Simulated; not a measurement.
## How the bulk modulus B0 of CdSe (Fm-3m, No. 225, 2 atoms in the cell; start mp-1055; rocksalt, the high-pressure phase, here at zero pressure; at ambient pressure CdSe is wurtzite or zinc blende) moves with the method

No measured value is used here.

```json
[
 {"level (code)": "LDA", "value (GPa)": "78.8", "cell (Å³/atom)": "21.53"},
 {"level (code)": "PBEsol", "value (GPa)": "71.2", "cell (Å³/atom)": "22.28"},
 {"level (code)": "r²SCAN", "value (GPa)": "69.9", "cell (Å³/atom)": "22.98"}
]
```

LDA, PBEsol, r²SCAN: the bulk modulus is −V dP/dV from two relaxed cells at ±2 % in volume. LDA, PBEsol, r²SCAN: the relaxation could not lower the start's symmetry, so the cell can be a saddle point above a distorted one. Each level is taken at its own relaxed cell. Cutoffs differ between the levels. The program's density-functional and Hartree–Fock values are scalar-relativistic unless marked +SOC, with PAW data made under PBE.

A start named mp-… is a Materials Project structure, which need not be a measured phase.

The program is a code for electronic structure.
